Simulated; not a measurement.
The reference is K2S in the anti-fluorite structure (space group Fm-3m, No. 225; a = 7.462 Å). Axes: x, y, z lie along the cube axes.

Calculations: PBE, spin-orbit coupling left out.

Base values:

The band gap is 2.32 eV.

Perturbation: uniaxial stress, 2 GPa compression along z; all other stress components relax to zero.

Q: How does this affect the energy relative to the base?

A: The energy increases by 15 meV/atom.

Q: What does the calculation give for the band gap after the change?

A: The band gap goes up by 0.03 eV, from 2.32 eV to 2.35 eV.

Q: What does the calculation give for the strain response after the change?

A: The strain response (xx, yy, zz) amounts to (+1.70, +1.70, −6.81) %.

Stability under load was not tested beyond the relaxation.
